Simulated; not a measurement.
By hand: formation energy of SiO2 (Pbcn) from the elements

We look at the formation energy of SiO2 (Pbcn) from the elements. Reaction: Si (diamond) + O2 (gas) → SiO2 (Pbcn). A negative value means that the right-hand side lies lower. The value is per atom of the solid.

SiO2 (Pbcn), 12 atoms in the cell. Conventional cell: a = 4.115 Å, b = 5.082 Å, c = 4.526 Å, α = 90.00°, β = 90.00°, γ = 90.00°.

Setting: static, neutral cells (PAW) whose structures rest at the PBE level. The program runs with its default PAW set. Other levels take these structures. The lattices are those relaxed with PBE, so at other levels the solids can be strained, which adds to the spread. A dispersion term (D3(BJ), or D4 for r2SCAN) was computed beside these levels and is taken off wherever the name lacks it.

Total energies of the cells in eV, at zero smearing width. They compare only within one column; the weights balance every element.

| cell | atoms | weight | r2SCAN | r2SCAN+D4 |
|---|---|---|---|---|
| SiO2 (Pbcn) | 12 | +1 | -7117.89151 | -7119.15208 |
| Si (diamond) | 2 | −2 | -1278.13039 | -1278.36436 |
| O2 (gas) | 2 | −4 | -1131.96020 | -1131.96199 |

r2SCAN: (-7117.89151) − 2 × (-1278.13039) − 4 × (-1131.96020) = -33.790 eV; dividing by 12 atoms gives -2.82 eV/atom.

r2SCAN+D4: (-7119.15208) − 2 × (-1278.36436) − 4 × (-1131.96199) = -34.575 eV; dividing by 12 atoms gives -2.88 eV/atom.

What follows from the r2SCAN value: A formula unit of SiO2 has 3 atoms, so it forms with -2.8158 × 3 = -8.447 eV, or -815.0 kJ/mol at 96.485 kJ/mol per eV.
